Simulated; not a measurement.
Antifluorite Li₂Te was calculated with PBEsol+SOC (plane waves, PAW).

Run with plane-wave cutoff 520 eV, 10×10×10 k mesh, Fermi–Dirac smearing 0.01 eV, PAW data made under PBE.

Results at a series of volumes:

```
V (Å³/atom)  E − E_lowest (meV/atom)
-----------  -----------------------
20.973                          7.54
21.419                          3.24
21.865                          0.79
22.312                          0.00
22.758                          0.73
23.204                          2.83
23.650                          6.17
```

Problem. What bulk modulus B0 and pressure derivative B′ does a third-order Birch–Murnaghan fit give?

Solution. V0 = 22.313 Å³/atom, B0 = 27.1 GPa, B′ = 3.9 (fit to the energies at full precision).

Measured, for comparison: equilibrium volume per atom 23.06 Å³/atom (temperature not stated, no zero-point or thermal correction; as tabulated in Syrotyuk et al. (2015), arXiv:1510.06546). Computed (rounded) less measured: equilibrium volume per atom -3.3 %.
